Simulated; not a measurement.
Start of a relaxation of Al-slab on TiN(111), Ti-ended-slab (a run towards one local minimum of the spacing) (facing atoms over hollows or bridges; layers strained to one cell):

```
CELL_PARAMETERS angstrom
      2.95836     0.00000     0.00000
     -1.47918     2.56201     0.00000
      0.00000     0.00000    34.52200
ATOMIC_POSITIONS crystal
  Ti 0.33333 0.66667 0.26070
  N  0.66667 0.33333 0.29599
  Ti 0.00000 0.00000 0.33128
  N  0.33333 0.66667 0.36657
  Ti 0.66667 0.33333 0.40185
  N  0.00000 0.00000 0.43714
  Ti 0.33333 0.66667 0.47243
  Al 0.00000 0.00000 0.53761
  Al 0.66667 0.33333 0.60484
  Al 0.33333 0.66667 0.67207
  Al 0.00000 0.00000 0.73930
```

Calculation: PBE+D3(BJ) (plane waves to 420 eV, PAW). Spin–orbit coupling is left out; the runs are not spin-polarised. Its k-point mesh 18×18×1, Fermi–Dirac width 0.05 eV. A dipole correction is on.

Held fixed: the whole cell; x and y of atoms 10, 11 are held; free forces relaxed under 0.012 eV/Å.

**Question.** What does it relax into, and how much energy is released?

**Answer.** The energy falls by 0.189 eV, and the end has space group P3m1, which the start had and the run cannot lower; the largest move of an atom within the cell is 0.341 Å (Al11).

```
CELL_PARAMETERS angstrom
      2.95836     0.00000     0.00000
     -1.47918     2.56201     0.00000
      0.00000     0.00000    34.52200
ATOMIC_POSITIONS crystal
  Ti 0.33333 0.66667 0.26543
  N  0.66667 0.33333 0.29788
  Ti 0.00000 0.00000 0.33313
  N  0.33333 0.66667 0.36937
  Ti 0.66667 0.33333 0.40572
  N  0.00000 0.00000 0.44038
  Ti 0.33333 0.66667 0.47381
  Al 0.00000 0.00000 0.53792
  Al 0.66667 0.33333 0.60191
  Al 0.33333 0.66667 0.66481
  Al 0.00000 0.00000 0.72942
```
